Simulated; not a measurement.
The complex Ru vacancy + Au on the Ru site in hcp Ru (the Ru site; Ru 2.72 Å away) and its isolated parts, neutral cells.

The numbers are results of PBE, PAW (plane waves to 420 eV), not measurements. Cell and caveats: 48-site cell; 4×4×4 shifted k-points; no spin–orbit coupling; finite-size errors of tenths of an eV; the relaxation kept the symmetry of the starting site; flagged in the runs: for some of the defects a host that isn't quite at rest in this cell.

| defect | charge | E_f, elements as references (eV) |
|---|---|---|
| Ru vacancy | 0 | 2.78 |
| Au on the Ru site | 0 | 1.22 |

Problem. Is the complex bound, and by how much?

Solution. The complex has E_f = 3.55 eV: 2.78 + 1.22 − (3.55) = 0.45 eV, bound.
